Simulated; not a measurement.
Take NbAs (space group I4_1md, No. 109; a = 3.474 Å, c = 11.749 Å) as the base.

(Cell as relaxed with PBE.)

Levels (PAW): PBE (420 eV, without spin-orbit coupling); r2SCAN (500 eV, no spin-orbit coupling).

Each level relaxes its own structure.

```csv
base,PBE,r2SCAN
volume per atom,17.72 Å³,17.59 Å³
lattice parameter a,3.474 Å,3.458 Å
band gap,zero,zero
```

Modification: cell and atoms relaxed at a pressure of 5 GPa.

| quantity | PBE | r2SCAN |
|---|---|---|
| c/a ratio | 3.363 | ___ |
| volume per atom | 17.21 Å³ | ___ |

What does r2SCAN give?


- c/a ratio, r2SCAN: 3.385
- volume per atom, r2SCAN: 17.10 Å³

PBE's c/a ratio lies 0.022 below r2SCAN's; PBE's volume per atom lies 0.105 Å³ above r2SCAN's (0.6 %). Neither level is exact; r2SCAN is the comparison here, not a measurement.

Load acts through the strain it causes; cell and atoms are relaxed under it. Whether these cells are dynamically stable was not tested. No other phases were tried under pressure. The final runs are not spin-polarised. NbAs is a Weyl semimetal, so its zero gap is a property of the material; the Weyl points themselves need spin-orbit coupling, which these runs leave out.
